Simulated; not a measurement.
Cells marked so need not be the phases stable at ambient conditions, and some may be hypothetical.

The gap is the functional's own. No spin-orbit coupling. Mid-gap values are interpolated on the energy grid.

A. AgBr (Fm-3m, rock salt, 2 atoms a cell, 24.2 Å³ an atom), along the normal of (111)
B. Ba$_{2}$TaBiO$_{6}$ (R-3, not sure to be the ambient phase, 10 atoms a cell, 16.2 Å³ an atom, -4 GPa at this level), along the normal of (001)
C. Ba(MgAs)₂ (P-3m1, not sure to be the ambient phase, 5 atoms a cell, 27.2 Å³ an atom), along the normal of (110)

**Question.** Rank these by mid-gap decay constant of the slowest evanescent state (highest first), as r2SCAN gives it.

**Answer.** B (0.28 1/Å), A (0.17 1/Å), C (0.13 1/Å)
